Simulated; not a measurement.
# AlRh: thickness series

Consider AlRh in the CsCl type structure (space group Pm-3m, No. 221; a cell from a computed database, its experimental status unchecked).

```
CELL_PARAMETERS angstrom
      2.97214     0.00000     0.00000
      0.00000     2.97214     0.00000
      0.00000     0.00000     2.97214
ATOMIC_POSITIONS crystal
  Al 0.00000 0.00000 0.00000
  Rh 0.50000 0.50000 0.50000
```

Cartesian axes are those of the cell as printed.

Free-standing slabs (2 atom(s) a layer) normal to [110] with 15 Å of vacuum; in-plane cell held at bulk.

The values are results of PBEsol, spin-orbit coupling left out, not measurements.

Notes on the quantities. excess energy per area of both faces: slab less bulk energy over the cell's area: twice a surface energy; uncertain by up to 0.2 J/m²; layer's space group: with vacuum.

```json
[
 {"variant": "base", "thickness between the outermost nuclei": "–", "excess energy per area of both faces": "–", "layer's space group": "–", "shortest interatomic distance": "2.574 Å"},
 {"variant": "1 layer", "thickness between the outermost nuclei": "–", "excess energy per area of both faces": "–", "layer's space group": "Pmmm (No. 47)", "shortest interatomic distance": "2.574 Å"},
 {"variant": "2 layers", "thickness between the outermost nuclei": "2.13 Å", "excess energy per area of both faces": "4.49 J/m²", "layer's space group": "Pmma (No. 51)", "shortest interatomic distance": "2.538 Å"},
 {"variant": "3 layers", "thickness between the outermost nuclei": "4.29 Å", "excess energy per area of both faces": "4.3 J/m²", "layer's space group": "Pmmm (No. 47)", "shortest interatomic distance": "2.502 Å"},
 {"variant": "4 layers", "thickness between the outermost nuclei": "6.43 Å", "excess energy per area of both faces": "4.2 J/m²", "layer's space group": "Pmma (No. 51)", "shortest interatomic distance": "2.489 Å"},
 {"variant": "5 layers", "thickness between the outermost nuclei": "8.57 Å", "excess energy per area of both faces": "4.1 J/m²", "layer's space group": "Pmmm (No. 47)", "shortest interatomic distance": "2.482 Å"},
 {"variant": "6 layers", "thickness between the outermost nuclei": "10.67 Å", "excess energy per area of both faces": "4.1 J/m²", "layer's space group": "Pmma (No. 51)", "shortest interatomic distance": "2.477 Å"},
 {"variant": "7 layers", "thickness between the outermost nuclei": "12.78 Å", "excess energy per area of both faces": "4.1 J/m²", "layer's space group": "Pmmm (No. 47)", "shortest interatomic distance": "2.475 Å"}
]
```

Slab and bulk use different k-meshes, which limits the precision of the excess energy. No phonon test of stability was made. The final runs are not spin-polarised. The single layer has a high density of states at the Fermi level (1.67 states/eV per atom, against 0.27 in the bulk) and may be magnetic with this functional.
